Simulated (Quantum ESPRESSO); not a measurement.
Output of a Quantum ESPRESSO run (abridged):

```
     G-vector sticks info
     --------------------
     sticks:   dense  smooth     PW     G-vecs:    dense   smooth      PW
     Sum        1257     629    233                26843     9549    2171

     bravais-lattice index     =            7
     lattice parameter (alat)  =       6.1036  a.u.
     unit-cell volume          =     277.3313 (a.u.)^3
     number of atoms/cell      =            3
     number of atomic types    =            2
     number of electrons       =        22.00
     number of Kohn-Sham states=           15
     kinetic-energy cutoff     =      40.0000  Ry
     charge density cutoff     =     320.0000  Ry
     scf convergence threshold =      1.0E-11
     mixing beta               =       0.7000
     number of iterations used =            8  plain     mixing
     Exchange-correlation= SLA  PW   PBE  PBE
                           (   1   4   3   4   0   0   0)

     crystal axes: (cart. coord. in units of alat)
               a(1) = (   0.500000  -0.500000   1.219656 )
               a(2) = (   0.500000   0.500000   1.219656 )
               a(3) = (  -0.500000  -0.500000   1.219656 )

     reciprocal axes: (cart. coord. in units 2 pi/alat)
               b(1) = (  1.000000 -1.000000  0.000000 )
               b(2) = (  0.000000  1.000000  0.409952 )
               b(3) = ( -1.000000  0.000000  0.409952 )

     ./si_pbe_v1.uspp.F.UPF
     Pseudo is Ultrasoft + core correction, Zval =  4.0
     Using radial grid of  899 points,  6 beta functions with:
     Q(r) pseudized with  8 coefficients,  rinner =    0.900   0.900   0.900
                                                       0.900   0.900

     ./mo_pbe_v1.uspp.F.UPF
     Pseudo is Ultrasoft + core correction, Zval = 14.0
     Using radial grid of  889 points,  6 beta functions with:
     Q(r) pseudized with  6 coefficients,  rinner =    1.000   1.000   1.000
                                                       1.000   1.000

     atomic species   valence    mass     pseudopotential
     Si                4.00    28.08500     Si( 1.00)
     Mo               14.00    95.95000     Mo( 1.00)

     16 Sym. Ops., with inversion, found

   Cartesian axes

     site n.     atom                  positions (alat units)
         1        Si     tau(   1) = (   0.0000000   0.0000000   1.6210937  )
         2        Si     tau(   2) = (   0.0000000   0.0000000   0.8182185  )
         3        Mo     tau(   3) = (   0.0000000   0.0000000   0.0000000  )

     number of k points=   244  Gaussian smearing, width (Ry)=  0.0200

     Number of k-points >= 100: set verbosity='high' to print them.

     Dense  grid:    26843 G-vectors     FFT dimensions: (  50,  50,  50)

     Smooth grid:     9549 G-vectors     FFT dimensions: (  36,  36,  36)

     Initial potential from superposition of free atoms

     starting charge      21.9976, renormalised to      22.0000

     Self-consistent Calculation

     iteration #  1     ecut=    40.00 Ry     beta= 0.70
     Davidson diagonalization with overlap
     ethr =  1.00E-02,  avg # of iterations =  3.2

     Threshold (ethr) on eigenvalues was too large:
     Diagonalizing with lowered threshold

     Davidson diagonalization with overlap
     ethr =  3.13E-04,  avg # of iterations =  2.6

     total energy              =    -158.62199079 Ry
     estimated scf accuracy    <       0.06429375 Ry

     iteration #  2     ecut=    40.00 Ry     beta= 0.70
     Davidson diagonalization with overlap
     ethr =  2.92E-04,  avg # of iterations =  2.8

     total energy              =    -158.61602799 Ry
     estimated scf accuracy    <       0.10528991 Ry

     iteration #  3     ecut=    40.00 Ry     beta= 0.70
     Davidson diagonalization with overlap
     ethr =  2.92E-04,  avg # of iterations =  2.8

     total energy              =    -158.63995338 Ry
     estimated scf accuracy    <       0.00722040 Ry

   [... 6 blocks of this kind left out ...]

     iteration # 10     ecut=    40.00 Ry     beta= 0.70
     Davidson diagonalization with overlap
     ethr =  8.98E-13,  avg # of iterations =  1.0

     total energy              =    -158.64110210 Ry
     estimated scf accuracy    <          5.7E-11 Ry

     iteration # 11     ecut=    40.00 Ry     beta= 0.70
     Davidson diagonalization with overlap
     ethr =  2.61E-13,  avg # of iterations =  2.2

     End of self-consistent calculation

     Number of k-points >= 100: set verbosity='high' to print the bands.

     the Fermi energy is    15.6380 ev

!    total energy              =    -158.64110210 Ry
     estimated scf accuracy    <          3.2E-13 Ry
     smearing contrib. (-TS)   =      -0.00080750 Ry
     internal energy E=F+TS    =    -158.64029460 Ry

     The total energy is F=E-TS. E is the sum of the following terms:
     one-electron contribution =     -36.08103758 Ry
     hartree contribution      =      30.28420063 Ry
     xc contribution           =     -28.28052271 Ry
     ewald contribution        =    -124.56293493 Ry

     convergence has been achieved in  11 iterations

     Forces acting on atoms (cartesian axes, Ry/au):

     atom    1 type  1   force =     0.00000000    0.00000000    0.00142964
     atom    2 type  1   force =     0.00000000    0.00000000   -0.00142964
     atom    3 type  2   force =    -0.00000000    0.00000000    0.00000000

     Total force =     0.002022     Total SCF correction =     0.000000

          total   stress  (Ry/bohr**3)                   (kbar)     P=      -18.83
  -0.00015308  -0.00000000  -0.00000000          -22.52       -0.00       -0.00
  -0.00000000  -0.00015308   0.00000000           -0.00      -22.52        0.00
  -0.00000000   0.00000000  -0.00007788           -0.00        0.00      -11.46

   JOB DONE.
```

Problem. What input produced this log?

Solution. Other spellings and defaults could give the same log, and not every line can be read from it. The input that was run (DFT, PBE, plane waves, GBRV 1.5 ultrasoft (PBE) pseudopotentials):

```fortran
&control
 calculation = 'scf'
 prefix = 'si2mo'
 outdir = './tmp/'
 pseudo_dir = './'
 tprnfor = .true.
 tstress = .true.
/
&system
 ibrav = 7
 A = 3.2298940000
 C = 7.8787200000
 nat = 3
 ntyp = 2
 ecutwfc = 40
 ecutrho = 320
 occupations = 'smearing'
 smearing = 'gauss'
 degauss = 0.019992
/
&electrons
 conv_thr = 1.0e-11
/
ATOMIC_SPECIES
Si    28.0850  si_pbe_v1.uspp.F.UPF
Mo    95.9500  mo_pbe_v1.uspp.F.UPF
ATOMIC_POSITIONS crystal
Si    0.0000000000    0.6645700000    0.6645700000
Si    0.0000000000    0.3354300000    0.3354300000
Mo    0.0000000000    0.0000000000    0.0000000000
K_POINTS automatic
14 14 14  0 0 0
```

The starting cell comes from a database of computed structures (which also holds hypothetical and non-ambient phases and stackings), without a prior relaxation at this level. Its lattice was rescaled by a random factor within 2.5 % of one. Spin polarisation is off.
